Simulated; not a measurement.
**Pulling apart rock-salt LiF on a (110) plane**

A periodic column of 18 atoms of rock-salt LiF on a (110) plane, 12.9 Å high with a cross-section of 11.70 Å², is opened rigidly by δ between two planes (FLi and FLi) that lie 1.44 Å apart in the crystal; no atom relaxes. E is the energy per area over the closed crystal. It reaches 1.71 J/m² at δ = 3.5 Å and 1.729 J/m² at 7 Å, which is taken as W, the work of separation into unrelaxed faces. Rose's binding relation, made for metals, has E = W·[1 - (1 + t)·exp(-t)] with t = δ/λ, so each row gives a t, and t should be a line through zero in δ. At large t a small error in W moves t much: 1 % in W is about 0.05 at t = 3. Computed with PBE (plane waves to 420 eV, PAW). All rows share a 10×7×3 k mesh and Fermi-Dirac smearing of 0.05 eV (energies taken to zero smearing), without spin polarisation or spin-orbit coupling.

| δ (Å) | t | E (J/m²) |
|---|---|---|
| 0.30 | 0.58 | 0.198 |
| 0.45 | 0.87 | 0.373 |
| 0.60 | 1.16 | 0.559 |
| 0.80 | 1.55 | 0.795 |
| 1.00 | 1.94 | 1.000 |
| 1.70 | ? | ? |

Problem. Fit t against δ with a straight line, and predict the withheld value at δ = 1.70.

Solution. With u = δ - 0.63, the rows have u = -0.33000, -0.18000, -0.03000, 0.17000, 0.37000. Means: u 0, t 1.220. About the means, the sum of products is 0.59850 and the sum of squares of u is 0.30800; the slope is their ratio. Least squares gives t = 1.220 + 1.943·u. Residuals (row less fit): 0.001, 0.000, -0.002, 0.000, 0.001; standard error 0.001 (degrees of freedom: 3). The slope gives λ = 0.51 Å, and the line's value at δ = 0 is 0.00, where the relation has zero. The relation's largest opening stress is W/(e·λ) = 1.729/(2.718 × 0.51) × 10 = 12 GPa; the steepest step between computed openings has 12 GPa. At the withheld row, u = 1.07000, so t = 1.220 + 1.943 × 1.07000 = 3.299. The calculation gives 3.29, 0.009 below the prediction (0.3 % of the range of t with the withheld row counted in). The row lies outside the fitted rows, so this is an extrapolation.

 Openings of 0.15, 1.3, 2.2 and 2.8 Å were run too and aren't shown. Only series are tabulated where E rises all the way to W of 0.6 J/m² or more and the shown t lie near a line through zero, so the table doesn't show how often the relation holds.

In energy, the predicted t means E = 1.729 × [1 - (1 + 3.30)·exp(-3.30)] = 1.45 J/m², against 1.45 J/m² from the run.

Each row is one calculation, so residuals can be the form's limits or numerical noise.
